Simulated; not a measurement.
Take Mg in the hcp (Mg type) structure (space group P6_3/mmc, No. 194; a = 3.1862 Å, c = 5.2235 Å) as the base. Axes: x lies along a and z along c of the hexagonal cell.

Level of theory: PBE, PAW, 420 eV (scalar-relativistic without spin-orbit coupling), earlier PAW set.

Now apply this change: a free-standing slab of 5 layers (5 atoms, 1 a layer) is cut normal to the z axis, with 15 Å of vacuum and the in-plane cell held at bulk.

How does this affect the excess energy per area of both faces and change of the spacing d12 from its bulk value of 2.612 Å?

The excess energy per area of both faces (slab less bulk energy over the cell's area: twice a surface energy) amounts to 1.1 J/m² (uncertain by up to 0.09 J/m²); the change of the spacing d12 from its bulk value of 2.612 Å is +0.5 %.

The excess energy carries the mismatch between the slab's and the bulk's meshes. No phonon test of stability was made.
